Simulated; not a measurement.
# Element substitutions in MnGe

Consider MnGe (space group P2_13, No. 198; a = 4.679 Å; ferromagnetic; a cell from a computed database, its experimental status unchecked).

Each row replaces one element on all its sites; cell and atoms are relaxed.

The values are results of DFT with PBEsol, PAW potentials and a 420 eV plane-wave cutoff, no spin-orbit coupling, not measurements.

Candidates:
(a) Mn → Cd
(b) Ge → Si
(c) Ge → C

Before the change:

| Item | Result |
|---|---|
| Lattice parameter a | 4.679 Å |

Q: Order them by lattice parameter a, lowest first.

A: (c) Ge → C (3.964 Å), (b) Ge → Si (4.470 Å), (a) Mn → Cd (5.487 Å)

The magnetic state is the one reached from the starting moments; the real material's order can differ, and small cells can't hold many antiferromagnetic ones. No phonon test of stability was made. As relaxed here, CdGe and MnC are hypothetical phases, not in the database extracts checked. Seeded moments were not kept for Ge → C. Spin-polarised in the final run: base and MnSi; the other runs are not.
